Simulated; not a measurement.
Zinc-blende AlN (not the stable wurtzite phase) under load, which lowers its symmetry to space group I-4m2, r2SCAN with spin-orbit coupling, rigid bands. Condition of this run: uniaxial stress along [001] of 4.5 GPa (compression positive) (the target of the relaxation). Band gap 3.73 eV, N_c = 6.18e18 cm⁻³ and N_v = 6.46e19 cm⁻³ at 300 K, conductivity masses along y (a = (0.00, 2.21, 2.12) Å; b = (2.21, 0.00, 2.12) Å; c = (2.21, 2.21, 0.00) Å) of 0.353 mₑ (electrons) and 1.53 mₑ (holes). Take k_BT = 0.02585 eV.

Problem. What thermal injection velocity √(2k_BT/πm) limits a ballistic channel along the direction named?

Solution. 9.06e6 cm/s for electrons and 4.35e6 cm/s for holes, a ratio of √(m_h/m_e) = 2.08, for dilute carriers.

Problem. A film of it is 2 nm thick, with its normal along the direction named. Estimate the confinement energies in an infinite well.

Solution. ħ²π²/(2m t²) = 0.376 eV·nm²/(m/mₑ × t²) gives 266 meV for electrons and 61.4 meV for holes, so the gap would widen to about 4.06 eV. Finite barriers and nonparabolic bands lower this, and with several valleys or bands the heaviest mass along the normal sets the lowest level, not this average.

Problem. Find the intrinsic carrier density and the intrinsic Fermi level.

Solution. n_i = √(N_c N_v) exp(−E_g/2k_BT) = 9.3e-13 cm⁻³. The level lies (k_BT/2) ln(N_v/N_c) = 30 meV from mid-gap (positive towards the conduction band). Each 0.1 eV added to the gap lowers n_i by a factor of 6.9.

Rigid bands with the computed gap; masses take one relaxation time for all states. Geometry: cell and atoms relaxed with PBEsol.
